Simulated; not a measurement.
AlP (F-43m), PBEsol with spin-orbit coupling, rigid bands run with an electronic-structure code: band gap 1.43 eV, N_c = 1.70e19 cm⁻³ and N_v = 5.53e19 cm⁻³ at 300 K, conductivity masses of 0.333 mₑ (electrons) and 0.685 mₑ (holes). Take k_BT = 0.02585 eV.

Question: A film of it is 2 nm thick. Estimate the confinement energies in an infinite well.

Answer: ħ²π²/(2m t²) = 0.376 eV·nm²/(m/mₑ × t²) gives 282 meV for electrons and 137 meV for holes, so the gap would widen to about 1.85 eV. Finite barriers and nonparabolic bands lower this, and with several valleys or bands the heaviest mass along the normal sets the lowest level, not this average.

Question: Find the intrinsic carrier density and the intrinsic Fermi level.

Answer: n_i = √(N_c N_v) exp(−E_g/2k_BT) = 3.07e19 × exp(−27.66) = 3.0e7 cm⁻³. The level lies (k_BT/2) ln(N_v/N_c) = 15 meV from mid-gap (positive towards the conduction band). Each 0.1 eV added to the gap lowers n_i by a factor of 6.9.

Question: What thermal injection velocity √(2k_BT/πm) limits a ballistic channel?

Answer: 9.32e6 cm/s for electrons and 6.50e6 cm/s for holes, a ratio of √(m_h/m_e) = 1.43, for dilute carriers.

Rigid, parabolic bands with the computed gap; masses take one relaxation time for all states.
